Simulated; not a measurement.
Defect: interstitial H in Al2ZnSe4 (I-4), charge state +1. Computed with PBE, PAW (plane waves to 420 eV).

Settings: 56 host sites, the relaxed PBE lattice, the Γ point alone, smearing 0.01 eV, spin-restricted, no image-charge correction. Static, classical nuclei. The charge state is imposed; whether it is stable for some Fermi level was not computed. Sites that were not tried may lie lower.

Barriers: single points on a 2×2×2 k-point mesh shifted by half a step at the bands' geometries.

The step: several atoms move together, H the farthest. Atoms about the jump, Cartesian Å from the middle of the jump, before and after:

```tsv
atom	x0	y0	z0	x1	y1	z1
H1	-0.89	0.52	-0.91	0.89	-0.52	0.91
Se2	0.02	-0.27	-0.04	-0.12	-0.22	-0.15
Zn3	1.46	1.52	1.35	1.62	1.79	1.56
Se4	-0.10	2.62	-2.83	-0.10	2.62	-2.83
Se5	-2.85	2.71	-0.24	-2.84	2.71	-0.25
Al6	-1.66	-1.62	1.31	-1.66	-1.62	1.26
Al7	1.40	-1.60	-1.70	1.34	-1.61	-1.66
Se8	-0.13	2.82	2.67	-0.18	2.86	2.73
Se9	2.82	2.73	-0.26	2.84	2.75	-0.26
```

Task: Give the saddle-point geometry and the barrier.

Result: 
```csv
atom,x,y,z
H1,-0.31,1.02,-0.32
Se2,-0.33,-0.46,-0.39
Zn3,1.60,1.64,1.52
Se4,-0.09,2.62,-2.82
Se5,-2.84,2.70,-0.24
Al6,-1.68,-1.61,1.34
Al7,1.45,-1.58,-1.70
Se8,-0.16,2.80,2.67
Se9,2.82,2.71,-0.26
```
It lies 0.67 eV above the start and 0.34 eV above the end. The saddle point's order was not checked.
